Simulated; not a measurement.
A structure of (Ge,Sn) alloy cell Sn3Ge5 (diamond start) off equilibrium:

```
CELL_PARAMETERS angstrom
      0.00000     6.11480     6.09953
      6.10255     0.00572     6.09382
      6.10255     6.10908     0.00571
ATOMIC_POSITIONS crystal
  Ge 0.00397 0.99603 0.99603
  Sn 0.00412 0.01886 0.49216
  Ge 0.00128 0.49105 0.02139
  Ge 0.01674 0.48326 0.48326
  Sn 0.49188 0.00813 0.00812
  Ge 0.48628 0.02139 0.49105
  Sn 0.48486 0.49216 0.01886
  Sn 0.50978 0.49022 0.49022
  Ge 0.10961 0.13240 0.11103
  Ge 0.13174 0.12637 0.63781
  Ge 0.10408 0.63781 0.12638
  Sn 0.10653 0.61678 0.64144
  Ge 0.64696 0.11103 0.13240
  Ge 0.62064 0.10857 0.62449
  Ge 0.64630 0.62449 0.10857
  Sn 0.63524 0.64144 0.61678
```

The numbers are results of PBE (plane waves to 420 eV, PAW), not measurements. No spin–orbit coupling. Its k-point mesh 4×4×4, Fermi–Dirac width 0.01 eV.

Q: What forces act on the atoms (eV/Å, in the order given), and what is the pressure?

A: 
```csv
atom,Fx,Fy,Fz
Ge1,0.374,0.000,0.000
Sn2,-0.176,-0.237,-0.596
Ge3,-0.339,-0.639,-0.230
Ge4,0.840,0.000,0.000
Sn5,-0.503,0.000,0.000
Ge6,-0.339,0.639,0.230
Sn7,-0.176,0.237,0.596
Sn8,-0.021,0.000,0.000
Ge9,0.378,0.579,0.213
Ge10,-0.256,-0.627,0.073
Ge11,-0.256,0.627,-0.073
Sn12,-0.292,0.009,0.370
Ge13,0.378,-0.579,-0.213
Ge14,0.340,0.027,0.484
Ge15,0.340,-0.027,-0.484
Sn16,-0.292,-0.009,-0.370
```

Pressure: 0.16 GPa.
